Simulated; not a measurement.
Consider a 16-atom cell of (Si,Ge,C) started in the diamond structure, site fractions Si 0.188, Ge 0.312, C 0.500, short-range order -0.01 among the nearest mixed sites (0 is random, a negative value favours unlike neighbours), space group P1 at the end, its final cell sheared by up to 8° against the end member's. The start below was already relaxed from the diamond sites with the learned potential CHGNet, so its atoms sit well off them:

```yaml
crystal:
  lattice:
    - [-0.24582, 4.90876, 5.06562]
    - [4.54503, -0.11281, 4.93911]
    - [4.29370, 4.53234, 0.15736]
  atoms:
    - { symbol: Ge, position: [0.98097, 0.03881, 0.99043] }
    - { symbol: C, position: [0.88387, 0.94305, 0.51773] }
    - { symbol: Ge, position: [0.96006, 0.53367, 0.96803] }
    - { symbol: C, position: [0.96613, 0.52949, 0.50734] }
    - { symbol: Ge, position: [0.53057, 0.97613, 0.01303] }
    - { symbol: C, position: [0.50649, 0.11203, 0.44206] }
    - { symbol: Si, position: [0.56797, 0.46448, 0.98178] }
    - { symbol: Si, position: [0.57586, 0.44730, 0.50720] }
    - { symbol: Ge, position: [0.11518, 0.10278, 0.27608] }
    - { symbol: Si, position: [0.17972, 0.19670, 0.55076] }
    - { symbol: Ge, position: [0.15951, 0.61149, 0.11787] }
    - { symbol: C, position: [0.96644, 0.68929, 0.61203] }
    - { symbol: C, position: [0.62746, 0.12368, 0.16375] }
    - { symbol: C, position: [0.63066, 0.10588, 0.58459] }
    - { symbol: C, position: [0.61720, 0.61010, 0.14833] }
    - { symbol: C, position: [0.73192, 0.51510, 0.61898] }
```

Computed with PBE (plane waves to 420 eV, PAW). No spin–orbit coupling; PBE gaps are too small against experiment. Its k-point mesh 4×4×4, Fermi–Dirac width 0.01 eV.

Question: Predict the alloy's volume, bond lengths and gap.

Answer: The volume per atom is 13.50 Å³. The C–Ge bonds is 2.020 Å on average, from 1.948 to 2.101 (7). The C–Si bonds comes out as 1.906 Å on average, from 1.840 to 1.946 (7), the C–C bonds is 1.443 Å on average, from 1.375 to 1.494 (6) and the Ge–Ge bonds comes out as 2.582 Å on average, from 2.484 to 2.709 (5). The check of the structure type is not passed: over a tenth of the atoms count other neighbours than the ideal type within 1.2 times their shortest bond (scaled by covalent radii), so no mixing enthalpy is given. The PBE gap over the mesh and listed points off it is closed: the valence and conduction bands overlap by 0.93 eV.
